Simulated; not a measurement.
Base system: SnTe in the rock salt structure (space group Fm-3m, No. 225; a = 6.3697 Å).

Level of theory: r2SCAN, PAW, 500 eV (scalar-relativistic without spin-orbit coupling).

For the base:

* **Valley order**: L along ⟨111⟩ 0.13 eV; a point along ⟨110⟩, about 0.6 Å⁻¹ from Γ 0.63 eV; a point along ⟨100⟩, about 0.3 Å⁻¹ from Γ 1.00 eV

Perturbation: an isotropic linear strain of +2.50 %; the atoms relax in the strained cell.

Task: Estimate the effect on the valley order.

Result: The valley order (the lowest conduction-band minima on the path, energy above the VBM, named in the base's zone) becomes L along ⟨111⟩ 0.34 eV; a point along ⟨110⟩, about 0.6 Å⁻¹ from Γ 0.78 eV; a point along ⟨100⟩, about 0.3 Å⁻¹ from Γ 1.10 eV (base: L along ⟨111⟩ 0.13 eV; a point along ⟨110⟩, about 0.6 Å⁻¹ from Γ 0.63 eV; a point along ⟨100⟩, about 0.3 Å⁻¹ from Γ 1.00 eV).

Spin-orbit coupling, missing from these scalar runs, matters here: real SnTe has inverted band edges at L, so its gap there can first shrink on expansion instead of growing. The minima along ⟨110⟩ and ⟨100⟩ are the lowest points of a coarsely sampled path, whose spacing differs slightly between the two cells, so their energies and small shifts are rough; those at L are exact points of the path. No phonon test of stability was made.
